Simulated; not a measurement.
**PtTe2, response to strain**

The reference is PtTe$_{2}$ (space group P-3m1, No. 164; layered; relaxed with 0.1 eV smearing).

```xyz
3
Lattice="4.0090 0.0000 0.0000 -2.0045 3.4719 0.0000 0.0000 0.0000 4.9600" Properties=species:S:1:pos:R:3 pbc="T T T"
Te     0.0000     2.3146     1.3413
Te     2.0045     1.1573     3.6187
Pt     0.0000     0.0000     0.0000
```

Cartesian axes are those of the cell as printed.

Strains are applied to the cell and any free atomic positions relax; under biaxial strain the out-of-plane vector relaxes too.

All numbers come from Kohn–Sham DFT with the PBEsol-D3(BJ) functional, run with PAW and 420 eV plane waves, no spin-orbit coupling.

Candidates:
(a) biaxial strain −2.00 %, plane normal [001], relaxed out of plane
(b) biaxial strain +2.00 %, plane normal [001], relaxed out of plane
(c) biaxial strain −1.00 %, plane normal [001], relaxed out of plane
(d) biaxial strain +0.50 %, plane normal [001], relaxed out of plane

Order them by out-of-plane strain, highest first.

(a) biaxial strain −2.00 %, plane normal [001], relaxed out of plane (+2.50 %), (c) biaxial strain −1.00 %, plane normal [001], relaxed out of plane (+1.24 %), (d) biaxial strain +0.50 %, plane normal [001], relaxed out of plane (-0.60 %), (b) biaxial strain +2.00 %, plane normal [001], relaxed out of plane (-2.37 %)

Whether these cells are dynamically stable was not tested. All final runs are without spin polarisation.
